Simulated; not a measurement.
Take SrIF (space group P4/nmm, No. 129; a cell from a computed database, its experimental status unchecked; layered, stacked along the Cartesian z axis) as the base.

```yaml
crystal:
  lattice:
    - [4.20040, 0.00000, 0.00000]
    - [0.00000, 4.20040, 0.00000]
    - [0.00000, 0.00000, 8.91687]
  atoms:
    - { symbol: Sr, position: [0.50000, 0.00000, 0.14940] }
    - { symbol: Sr, position: [0.00000, 0.50000, 0.85060] }
    - { symbol: I, position: [0.50000, 0.00000, 0.66970] }
    - { symbol: I, position: [0.00000, 0.50000, 0.33030] }
    - { symbol: F, position: [0.50000, 0.50000, 0.00000] }
    - { symbol: F, position: [0.00000, 0.00000, 0.00000] }
```

Levels (PAW): PBEsol (420 eV, scalar-relativistic without spin-orbit coupling); r2SCAN (500 eV, without spin-orbit coupling); HSE06 (420 eV, no SOC).

One geometry, relaxed with PBEsol, under each level:

```tsv
level	band gap	lowest conduction level above the VBM at special points	pressure
PBEsol	4.34 eV	Γ 4.34 eV; Z 4.52 eV; M 4.78 eV; A 5.11 eV	-0.1 kbar
r2SCAN	(withheld)	(withheld)	(withheld)
HSE06	5.51 eV	Γ 5.51 eV; Z 5.71 eV; M 5.92 eV	–
```

Give the withheld r2SCAN results.


- r2SCAN, band gap: 5.00 eV
- r2SCAN, lowest conduction level above the VBM at special points: Γ 5.00 eV; Z 5.18 eV; M 5.41 eV; A 5.77 eV
- r2SCAN, pressure: 15.3 kbar

Single points use the geometry relaxed with PBEsol. Their cutoffs differ, which shifts pressures a little. With I present, leaving out spin-orbit coupling can change the band edges. Whether these cells are dynamically stable was not tested. No dispersion term is included in the PBEsol runs.
